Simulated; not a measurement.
Tetragonal perovskite PbTiO₃: LDA at its full settings (plane-wave cutoff 520 eV, 10×10×8 k mesh (along the axes of the cell as run), Fermi–Dirac smearing 0.01 eV, no spin polarisation, scalar-relativistic PAW data made under PBE) and at cheaper ones, in a cell of 5 atoms with Γ-centred meshes.

```csv
level and setting,lattice parameter a (Å),c axis length (Å),bulk modulus (GPa)
LDA,3.855,4.055,88.8
LDA (Γ point alone),___,___,___
LDA (2×2×2 k mesh),3.731,4.677,75.4
LDA (4×4×4 k mesh),3.853,4.065,87.9
```

Question: Estimate the withheld entries.

Answer: 
- LDA (Γ point alone), lattice parameter a (Å): 3.381
- LDA (Γ point alone), c axis length (Å): 4.734
- LDA (Γ point alone), bulk modulus (GPa): 171

Largest shifts from the full settings: lattice constant a -12.3 % (LDA (Γ point alone)), against a difference of -0.64 % of the full result from the reference 3.88 Å (measured, 0 K, extrapolated to 0 K; as tabulated in Zhang et al. (2017), arXiv:1702.04817); lattice parameter c +16.7 % (LDA (Γ point alone)), against a difference of -2.41 % of the full result from the reference 4.155 Å (measured, 0 K, extrapolated to 0 K; as tabulated in Zhang et al. (2017), arXiv:1702.04817); bulk modulus +93 % (LDA (Γ point alone)).

The full settings aren't shown to be converged themselves.

The program's density-functional and Hartree–Fock values are scalar-relativistic unless marked +SOC, with PAW data made under PBE.

Run with cheap settings on purpose, which may leave them unconverged: LDA (2×2×2 k mesh), LDA (4×4×4 k mesh), LDA (Γ point alone).
